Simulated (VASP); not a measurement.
## Lattice constant a of bcc metals: r2SCAN against PBE

VASP (plane waves, PAW); cells keep the symmetry of their structure type. Static lattice, each level at its own minimum.

Here x stands for PBE a and y for r2SCAN less PBE.

```csv
solid,PBE a (Å),r2SCAN less PBE (Å),cut-off (eV)
Mo,3.162,?,520
Nb,3.310,-0.007,520
Ta,3.318,-0.010,520
Ba,5.035,0.041,520
K,5.287,0.066,520
Rb,5.667,0.078,520
Cs,6.162,0.125,520
```

Q: Fit y against x with a straight line, and predict the withheld value at x = 3.162.

A: With u = x - 4.8, the rows have u = -1.4900, -1.4820, 0.2350, 0.4870, 0.8670, 1.3620. Means: u -0.0035000, y 0.0488. About the means, the sum of products is 0.30593 and the sum of squares of u is 7.3155; the slope is their ratio. Least squares gives y = 0.0490 + 0.04182·u. Residuals (row less fit): 0.0063, 0.0030, -0.0178, -0.0034, -0.0073, 0.0190; standard error 0.0141 (degrees of freedom: 4). The slope is 0.0418 with a standard error of 0.0052. At the withheld row, u = -1.6380, so y = 0.0490 + 0.04182 × (-1.6380) = -0.0195 Å. The calculation gives -0.009 Å, 0.0105 Å above the prediction (7.8 % of the range of y in the table). The row lies outside the fitted rows, so this is an extrapolation. From the scatter of the fitted rows alone, a prediction at this place has a standard error of 0.0174 Å, so the miss is 0.6 times that.

The rows are a random draw from the solids of this series computed here; series whose standard error about the line passes 12 to 30 % of the range of y, or with no trend, aren't shown in this form.
